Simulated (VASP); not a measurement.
## NaF: band gap against strain

NaF (rock salt, Fm-3m, 12.407 Å³/atom and stress up to 0.12 GPa in the relaxed cell, cube axes along x, y and z) under an engineering shear γ in the xy plane. PBEsol in VASP (plane waves, PAW), 600 eV, 12×12×12 Γ-centred mesh, Gaussian smearing 0.05 eV; ions are relaxed, or left where forces stay under 0.02 eV/Å, within the symmetry of each cell. Gaps are the smallest on the run's k-mesh, which can miss an edge that lies off it, without spin-orbit coupling; in all rows the valence edge lies at Γ and the conduction edge at Γ.

Here s stands for strain and Eg for gap.

| strain (%) | gap (eV) |
|---|---|
| 0.00 | 6.176 |
| 0.50 | 6.170 |
| 1.00 | 6.162 |
| 1.50 | 6.155 |
| 3.00 | ? |

The 4 complete rows are fitted with a straight line, Eg against s. Means: s 0.75000, Eg 6.1658. About the means, the sum of products is -0.017750 and the sum of squares of s is 1.2500; the slope is their ratio. Least squares gives Eg = 6.1764 - 0.01420·s. Residuals (row less fit): -0.0004, 0.0007, -0.0002, -0.0001; standard error 0.0006 (degrees of freedom: 2). Over these rows the gap moves by -1.42 ± 0.05 eV per unit strain. By the cube's symmetry a shear of -γ gives the same gap as +γ, so the line holds for positive γ only and the gap has a kink at zero.

### Question
Predict the withheld Eg at s = 3.00 from the fit, and compare with the calculation.

### Answer
Eg = 6.1764 - 0.01420 × 3.0 = 6.1338 eV. The calculation gives 6.132 eV, 0.0018 eV below the prediction (4.1 % of the range of Eg over all five rows, this one included). The row lies outside the fitted rows, so this is an extrapolation. The scatter of the fitted rows lies at the last printed digit.

Rows are the converged runs of the series near zero and its far end, less any whose ions stayed unrelaxed beside relaxed ones; series whose fitted rows scatter by over a few per cent of the range, as at a crossing or softening among them, aren't shown in this form. Most that stay on the fit to the last digits aren't either.
